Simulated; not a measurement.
Base system: TiO2 in the anatase structure (space group I4_1/amd, No. 141).

```xyz
6
Lattice="-1.8992 1.8992 4.8519 1.8992 -1.8992 4.8519 1.8992 1.8992 -4.8519" Properties=species:S:1:pos:R:3 pbc="T T T"
Ti     0.0000     0.0000     4.8519
Ti     1.8992     0.0000     2.4260
O      0.0000     0.0000     2.8490
O      1.8992     0.0000     0.4231
O      1.8992     0.0000     4.4288
O      0.0000     0.0000     6.8548
```

Cartesian axes are those of the cell as printed.

All numbers come from PBE, no spin-orbit coupling, earlier PAW set.

Perturbation: a pure shear with ε_xy = ε_yx = -0.0320, atoms relaxed at fixed cell.

### Question
Predict the stress tensor and what it implies for the stiffness.

### Answer
Stress of the strained cell less that of the base (GPa, compression positive):
```
   0.05    3.82    0.00
   3.82    0.05    0.00
   0.00    0.00    0.15
```

Then −Δσ/γ with γ = 2ε = -0.0640 gives secant stiffness values (nonlinear terms included at this strain): C66 ≈ 60 GPa.

As a check, the harmonic strain energy −½ V₀ Δσ:ε is 8.9 meV/atom; the computed energy rise is 8.9 meV/atom.

Whether these cells are dynamically stable was not tested. All final runs are without spin polarisation.
